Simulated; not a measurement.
Take MgI2 in the CdI2 type structure (space group P-3m1, No. 164; layered, stacked along the Cartesian z axis) as the base.

```
MgI2
1.0
    4.05970     0.00000     0.00000
   -2.02985     3.51581     0.00000
    0.00000     0.00000     6.58024
Mg I
1 2
Direct
  0.00000   0.00000   0.00000
  0.33333   0.66667   0.25401
  0.66667   0.33333   0.74599
```

Cartesian axes are those of the cell as printed.

Calculations: PBEsol-D3(BJ) (PAW, scalar-relativistic without spin-orbit coupling).

Now apply this change: an isotropic linear strain of −2.50 %, atoms relaxed at fixed cell.

Question: Predict the stress tensor and what it implies for the stiffness.

Answer: Stress of the strained cell less that of the base (GPa, compression positive):
```
   2.42    0.00    0.00
   0.00    2.42    0.00
   0.00    0.00    1.91
```

Then B = −ΔP/(ΔV/V₀) with ΔV/V₀ = -0.0731 gives secant stiffness values (nonlinear terms included at this strain): B (at held cell shape, above the free-shape value) ≈ 31 GPa.

As a check, the harmonic strain energy −½ V₀ Δσ:ε is 16 meV/atom; the computed energy rise is 15 meV/atom.

No phonon test of stability was made.
